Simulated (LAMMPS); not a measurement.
MD of Ag (fcc) at zero pressure, 2048 atoms, as a crystal; each row is its own run.

Level of theory: classical MD, pair style meam, file library.meam (library.meam-Ag); code LAMMPS.

```csv
T (K),volume (Å³/atom)
200,17.108
300,17.135
740,17.237
930,17.294
1110,17.372
```

Task: Fit a straight line, y = a + b x, to these rows (x is the first column, y the second) and predict the run at x = 560.

Result: Least squares gives a = 17.048 and b = 0.0002762. At x = 560 the fit predicts 17.203 Å³/atom. The run itself gave 17.1944 ± 0.0003 Å³/atom, so the fit is slightly high.

Caution: the potential MEAM library.meam-Ag is a first-neighbour MEAM set with a 4 Å cutoff, used here without a parameter file and away from the static properties it was fitted to.

Caution (row 1110): this crystal lies over the melting point of about 990 K that MEAM library.meam-Ag gives, so it is superheated.
